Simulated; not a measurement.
Carrier doping in HgS

The reference is HgS (space group P3_221, No. 154; a = 4.465 Å, c = 9.758 Å; made of chains).

Carriers are added at fixed cell with a uniform background, and the atoms are relaxed anew at each doping, so the bands themselves change too; the Fermi–Dirac width is that of 300 K.

The values are results of an electronic-structure code, PBE, PAW, cutoff 420 eV, spin-orbit coupling left out, not measurements.

Candidates:
(a) electrons 1.0×10^22 cm⁻³
(b) holes 1.0×10^22 cm⁻³
(c) electrons 3.0×10^21 cm⁻³
(d) holes 3.0×10^21 cm⁻³

Notes on the quantities. Fermi level from band edge: Fermi level relative to the doped band's edge (positive inside the band; to 0.05 eV).

Problem. Order them by Fermi level from band edge, lowest first.

Solution. (d) holes 3.0×10^21 cm⁻³ (+0.15 eV), (b) holes 1.0×10^22 cm⁻³ (+0.35 eV), (c) electrons 3.0×10^21 cm⁻³ (+0.90 eV), (a) electrons 1.0×10^22 cm⁻³ (+1.10 eV)

Charged cell with a jellium background: band edges are those of the host's band count, energies are not comparable with the neutral cell, and many-body gap narrowing is missing. No phonon test of stability was made. No dispersion term is included, though the crystal is made of layers, chains or molecules, so its spacings can come out too wide.
